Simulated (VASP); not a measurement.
GaP: energy against volume

GaP (zinc blende, F-43m, 19.574 Å³/atom and stress up to 0.16 GPa in the relaxed cell, cube axes along x, y and z) under an equal strain ε along all three axes. LDA in VASP (plane waves, PAW), 480 eV, 10×10×10 Γ-centred mesh, Gaussian smearing 0.05 eV; ions are relaxed, or left where forces stay under 0.02 eV/Å, within the symmetry of each cell.

Here V stands for volume and E for E less E0.

| volume (Å³/atom) | E less E0 (meV/atom) | pressure (GPa) |
|---|---|---|
| 17.865 | ? | ? |
| 18.423 | 22.79 | 6.44 |
| 18.707 | 12.89 | 4.70 |
| 18.993 | 5.88 | 3.08 |
| 19.282 | 1.63 | 1.57 |
| 19.574 | 0.00 | 0.16 |
| 19.869 | 0.86 | -1.15 |
| 20.168 | 4.09 | -2.37 |
| 20.469 | 9.56 | -3.51 |
| 20.772 | 17.16 | -4.56 |

The 9 complete rows are fitted with the third-order Birch-Murnaghan form, a cubic in V^(-2/3), E against V. With u = V^(-2/3) - 0.138, the rows have u = 0.005359, 0.003905, 0.002477, 0.001070, -0.000317, -0.001683, -0.003034, -0.004360, -0.005663. Least squares gives E = 0.151 + 684.7·u + 656064·u² + 857636·u³. Residuals (row less fit): -0.004, 0.010, -0.005, -0.006, 0.000, 0.007, 0.001, -0.006, 0.003; standard error 0.007 (degrees of freedom: 5). Its minimum lies at u = -0.000522, so V0 = (0.137478)^(-3/2) = 19.62. There d²E/du² = 1309000 and d³E/du³ = 5146000, so B0 = (4/9) × 19.62^(-7/3) × 1309000 × 0.160218 = 89.8 GPa (the last factor turns the table's units into GPa).

### Question
Estimate the missing E (V = 17.865); what did the run itself give?

### Answer
u = 0.008329, so E = 0.151 + 684.7 × 0.008329 + 656064 × 0.008329² + 857636 × 0.008329³ = 51.862 meV/atom. The calculation gives 51.90 meV/atom, 0.038 meV/atom above the prediction (0.1 % of the range of E in the table). The row lies outside the fitted rows, so this is an extrapolation. From the scatter of the fitted rows alone, a prediction at this place has a standard error of 0.035 meV/atom, so the miss is 1.1 times that.

Other structures, which can take over under pressure, weren't tried. The same form fitted to the pressure column gives B0' = 4.4. Rows are the converged runs of the series near zero and its far end; series whose fitted rows scatter by over a few per cent of the range, as at a crossing or softening among them, aren't shown in this form.
